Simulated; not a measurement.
Worked example: self-consistent single point of AlTc2 (I4mm, 3 atoms in the cell) in the unnamed code.

Method of the run: PBEsol, default PAW files made with PBE (plane waves; the unnamed code).

```yaml
crystal:
  lattice:
    - [-1.48306, 1.48306, 4.70677]
    - [1.48306, -1.48306, 4.70677]
    - [1.48306, 1.48306, -4.70677]
  atoms:
    - { symbol: Al, position: [0.00531, 0.00531, 0.00000] }
    - { symbol: Tc, position: [0.66991, 0.66991, 0.00000] }
    - { symbol: Tc, position: [0.33009, 0.33009, 0.00000] }
```

Reference input (self-consistent single point, DFT, PBEsol, plane waves, default PAW files made with PBE): basis.ecutwfc = 500 eV; kpoints.mp_grid.grid = 9 9 9; hamiltonian.xc = pbesol; hamiltonian.pseudopotentials = {kind: paw} (the program's default PAW files); scf.occupations.method = fermi_dirac; scf.occupations.width = 0.1 eV. This run's input differs from it in these lines:

Unnamed-code input:
```diff
@@ -10,3 +10,3 @@
 basis:
-  ecutwfc: 500.0
+  ecutwfc: 275.0
 kpoints:
```

Output, abridged:

```
SCF iter   1: F=—  HF=-11195.900590 eV  |F-HF|=—  |Δ(HF+E_count)|=         —  Δρ=8.56e-2  dr2=2.34e0  ethr=3.10e-3  ⟨swp⟩=4.7  Hψ=5967  notcnv=0
all-band conjugate gradients solve this SCF's bands
preconditioner: auto → Kerker (q_TF=auto, 2.627 Å⁻¹)
SCF iter   2: F=—  HF=-11195.174634 eV  |F-HF|=—  |Δ(HF+E_count)|=   7.26e-1  Δρ=4.18e-2  dr2=6.19e-1  ethr=3.10e-3  ⟨swp⟩=3.0  Hψ=3720  notcnv=0
SCF iter   3: F=—  HF=-11194.925192 eV  |F-HF|=—  |Δ(HF+E_count)|=   2.49e-1  Δρ=7.37e-3  dr2=5.00e-2  ethr=1.88e-3  ⟨swp⟩=2.1  Hψ=2876  notcnv=0
SCF iter   4: F=—  HF=-11194.908141 eV  |F-HF|=—  |Δ(HF+E_count)|=   1.71e-2  Δρ=1.45e-3  dr2=8.17e-4  ethr=1.52e-4  ⟨swp⟩=1.9  Hψ=2269  notcnv=0
SCF iter   5: F=—  HF=-11194.907743 eV  |F-HF|=—  |Δ(HF+E_count)|=   3.98e-4  Δρ=2.83e-4  dr2=3.44e-5  ethr=2.48e-6  ⟨swp⟩=2.0  Hψ=2578  notcnv=0
SCF iter   6: F=—  HF=-11194.907730 eV  |F-HF|=—  |Δ(HF+E_count)|=   1.25e-5  Δρ=3.76e-5  dr2=6.33e-7  ethr=1.04e-7  ⟨swp⟩=2.0  Hψ=2213  notcnv=0
SCF iter   7: F=-11194.907730 eV  HF=-11194.907730 eV  |F-HF|=8.10e-9  |Δ(HF+E_count)|=   2.25e-7  Δρ=6.66e-6  dr2=1.50e-8  ethr=3.03e-10  ⟨swp⟩=5.1  Hψ=5948  notcnv=0
SCF 1 converged in 7 iterations: F = -11194.907730 eV  dr2 = 1.50e-8
Free energy (F): -11194.907730 eV
Internal energy: -11194.859388 eV  (E = F + TS)
E sigma→0 (E₀):  -11194.883559 eV
Entropy (-TS):   -0.048342 eV (-16.114 meV/atom)
Fermi energy:    18.780723 eV
--- Forces (eV/Å), atoms counted from 1 ---
  atom   1  Al     0.00000000    -0.00000000    -0.52826635
  atom   2  Tc     0.00000000     0.00000000     0.05682216
  atom   3  Tc    -0.00000000     0.00000000     0.47146325
--- Stress (GPa, compression-positive) ---
        1.467451       0.000000      -0.000000
        0.000000       1.467451       0.000000
       -0.000000       0.000000       9.807261
  P = ⅓ Tr σ = 4.2474 GPa (42.474 kbar)
  The stress holds the Pulay correction. Without it, at fixed plane waves, as pw.x and ABINIT print it: P = -127.4555 GPa
```

The run converged in 7 iterations. Against the reference run the free energy goes up by 2.08 eV/atom, the pressure goes from -0.35 to 4.25 GPa and the largest force, on Al, moves little (0.519 to 0.528 eV/Å). The forces on the two Tc atoms change far more, from 0.170 to 0.057 and from 0.348 to 0.471 eV/Å, so the forces aren't converged at this cutoff.

The starting cell comes from a database of computed structures (which also holds hypothetical and non-ambient phases and stackings), without a prior relaxation at this level. Its lattice was rescaled by up to half a per cent. One atom was moved a little off its site on purpose. Spin polarisation is off. The unnamed code's pressure includes its estimate of the finite-basis (Pulay) stress. Without the estimate this run gives -127.46 GPa. The cutoff lies below the one recommended for these files.
